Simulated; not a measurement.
Consider SnO$_{2}$ (space group P4_2/nmc, No. 137; a = 3.558 Å, c = 5.403 Å; a hypothetical phase, not in the database extracts checked). Axes: x, y, z lie along a, b, c of the conventional cell.

The change: strain tensor (xx, yy, zz, yz, xz, xy) = (−2.38, +1.04, −0.69, −1.17, −0.39, −0.15) %, atoms relaxed at fixed cell.

Levels (PAW): PBEsol (420 eV, spin-orbit coupling left out); HSE06 (420 eV, without spin-orbit coupling).

The geometry is relaxed with PBEsol.

| Quantity | Value |
|---|---|
| PBEsol lowest conduction level above the VBM at special points | Γ 1.03 eV; Z 3.59 eV; X 4.63 eV |

Q: What does HSE06 give at this geometry for the lowest conduction level above the VBM at special points?

A: The lowest conduction level above the VBM at special points changes from Γ 1.03 eV; Z 3.59 eV; X 4.63 eV to Γ 2.63 eV; Z 5.29 eV; X 6.47 eV.

Single points use the geometry relaxed with PBEsol. The hybrid gap comes from the SCF mesh plus the semilocal run's edge points and a few special points and is an upper bound. The levels and masses belong to the bands next to the band gap. Whether these cells are dynamically stable was not tested. No dispersion term is included in the PBEsol runs. Labels are those of the standard path for the cell's own space group.
